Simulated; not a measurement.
Base system: BN (space group P6_3/mmc, No. 194; a = 2.500 Å, c = 6.412 Å; layered, stacked along the Cartesian z axis). Axes: x lies along a and z along c of the hexagonal cell.

All numbers come from PBEsol-D3(BJ) (PAW, no SOC).

One thing is altered: a pure shear with ε_xz = ε_zx = 0.0133; the atoms relax in the strained cell.

Question: Estimate the effect on the stress.

Answer: The stress (xx, yy, zz, yz, xz, xy; compression positive) is (-0.09, -0.03, 0.02, 0.00, -0.17, 0.00) GPa.

Question: Estimate the effect on the valley order.

Answer: The valley order (the lowest conduction-band minima on the path, energy above the VBM, named in the base's zone) is M (1/2, 1/2, 0) 4.08 eV; M (0, 1/2, 0) 4.08 eV; L (1/2, 1/2, 1/2) 4.47 eV; Γ 5.24 eV.

The levels and masses belong to the bands next to the band gap. Whether these cells are dynamically stable was not tested.
